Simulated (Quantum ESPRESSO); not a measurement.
A self-consistent single point of the (100) slab of KBr (cut from a parent of space group no. 225; 4 atoms in the cell) with Quantum ESPRESSO.

Computed with revPBE, PseudoDojo standard norm-conserving (PBE) pseudopotentials (plane waves; Quantum ESPRESSO 7.5).

```
CELL_PARAMETERS angstrom
      4.75609     0.00000     0.00000
      0.00000     4.75609     0.00000
      0.00000     0.00000    17.29450
ATOMIC_POSITIONS crystal
  Br 0.00000 0.00000 0.40475
  Br 0.50000 0.50000 0.59525
  K  0.00000 0.00000 0.59525
  K  0.50000 0.50000 0.40475
```

Reference input (self-consistent single point, DFT, revPBE, plane waves, PseudoDojo standard norm-conserving (PBE) pseudopotentials): ecutwfc = 75 Ry; occupations = smearing; smearing = fd; degauss = 0.0036749 Ry; input_dft = revpbe; potentials = {Br: Br.upf, K: K.upf}; K_POINTS = automatic 7 7 1 0 0 0; conv_thr = 1e-08 Ry; mixing_beta = 0.2. This run's input differs from it in these lines:

```diff
@@ -15,3 +15,3 @@
   ntyp = 2
-  ecutwfc = 75
+  ecutwfc = 45
   occupations = 'smearing'
```

Log, with long lists cut:

```
     Self-consistent Calculation

     iteration #  1     ecut=    45.00 Ry     beta= 0.20

---- Real-time Memory Report at c_bands before calling an iterative solver
           138 MiB given to the printing process from OS
           109 MiB allocation reported by mallinfo(arena+hblkhd)
------------------

     Threshold (ethr) on eigenvalues was too large:
     Diagonalizing with lowered threshold

---- Real-time Memory Report at c_bands before calling an iterative solver
           156 MiB given to the printing process from OS
           119 MiB allocation reported by mallinfo(arena+hblkhd)
------------------

   [... lines left out ...]

---- Real-time Memory Report at c_bands before calling an iterative solver
           198 MiB given to the printing process from OS
           171 MiB allocation reported by mallinfo(arena+hblkhd)
------------------

     total energy              =    -183.77584310 Ry
     estimated scf accuracy    <       0.00000002 Ry

     iteration # 12     ecut=    45.00 Ry     beta= 0.20

---- Real-time Memory Report at c_bands before calling an iterative solver
           198 MiB given to the printing process from OS
           171 MiB allocation reported by mallinfo(arena+hblkhd)
------------------
     End of self-consistent calculation

     the Fermi energy is     0.0615 ev

!    total energy              =    -183.77584311 Ry
     estimated scf accuracy    <          6.6E-09 Ry
     smearing contrib. (-TS)   =      -0.00000000 Ry
     internal energy E=F+TS    =    -183.77584311 Ry

     convergence has been achieved in  12 iterations

     Forces acting on atoms (cartesian axes, Ry/au):

     atom    1 type  1   force =     0.00000000    0.00000000   -0.00613577
     atom    2 type  1   force =     0.00000000    0.00000000    0.00613577
     atom    3 type  2   force =     0.00000000    0.00000000    0.00021030
     atom    4 type  2   force =     0.00000000    0.00000000   -0.00021030

     Total force =     0.008682     Total SCF correction =     0.000278

          total   stress  (Ry/bohr**3)                   (kbar)     P=       -5.07
  -0.00003822   0.00000000   0.00000000           -5.62        0.00        0.00
   0.00000000  -0.00003822   0.00000000            0.00       -5.62        0.00
   0.00000000   0.00000000  -0.00002702            0.00        0.00       -3.98

   JOB DONE.
```

The run converged in 12 iterations. Against the reference run the free energy rises by 72.4 meV/atom, the largest force hardly changes (0.157 to 0.158 eV/Å) and the gap on the mesh moves little (4.416 to 4.417 eV).

The starting cell comes from a database of computed structures (which also holds hypothetical and non-ambient phases and stackings), without a prior relaxation at this level. The slab is cut from that crystal, and its faces are unrelaxed. Its lattice was rescaled in the plane by a random factor within 2.5 % of one. Spin polarisation is off, which suits this closed-shell ionic slab; a gap of a slab can lie between surface states.

Cost on one core of a shared machine: roughly 40 s.
